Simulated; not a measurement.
# Element substitutions in GaN

The reference is GaN in the wurtzite structure (space group P6_3mc, No. 186; a = 3.219 Å, c = 5.244 Å).

Each row replaces one element on all its sites; cell and atoms are relaxed.

The values are results of PBE, no spin-orbit coupling, earlier PAW set, not measurements.

Base values:

The band gap comes out as 1.71 eV.

**Question.** The aim is a band gap between 5.10 eV and 5.39 eV. Which of these changes reaches it?
A) Ga → B
B) N → B
C) Ga → Al

**Answer.** A, Ga → B. It gives 5.22 eV; Ga → Al gives 4.04 eV; N → B gives zero. Changes not listed may reach it too

Whether these cells are dynamically stable was not tested. As relaxed here, GaB is a hypothetical phase, not in the database extracts checked. All final runs are without spin polarisation. GaB (to P6_3/mmc) changed shape or symmetry markedly on relaxing and may have left the parent's structure type.
